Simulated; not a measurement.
Consider a (111) superlattice of 15 double layers of BeTe and 3 of ZnS (both in the zinc blende type), in-plane lattice that of Si; the cell holds Be15Te15Zn3S3. Offsets are the edge of ZnS less that of BeTe.

Methods: PBE (plane waves to 420 eV, PAW); HSE06 (plane waves to 420 eV, PAW). Geometries and values that name no level are of the first. Scalar-relativistic, without spin–orbit coupling; with elements this heavy it can move edges by tenths of an eV. Its k-point mesh 9×9×1, Fermi–Dirac width 0.01 eV. HSE06 ran on meshes of its own (6×6×2); its edges and gaps are taken over the mesh and over extra points off it, mostly where PBE has its edges.

Question: Predict its period, gap and band alignment.

Answer: The period comes out as 59.24 Å and the in-plane lattice vector is 3.868 Å. The strain of bulk BeTe held on this lattice, in plane and along the normal is -3.42 %, then +1.37 %. The strain of bulk ZnS held on this lattice, in plane and along the normal comes out as +0.49 %, then -0.27 %, the PBE gap of the superlattice over the mesh and listed points off it is 0.55 eV and the valence offset, ZnS less BeTe (PBE) is -1.31 eV. The valence offset, ZnS less BeTe (HSE06 edges on the PBE line-up) is -1.59 eV and the conduction offset, ZnS less BeTe (HSE06 edges on the PBE line-up) is -0.75 eV. The alignment (HSE06 edges on the PBE line-up) is type II (staggered).
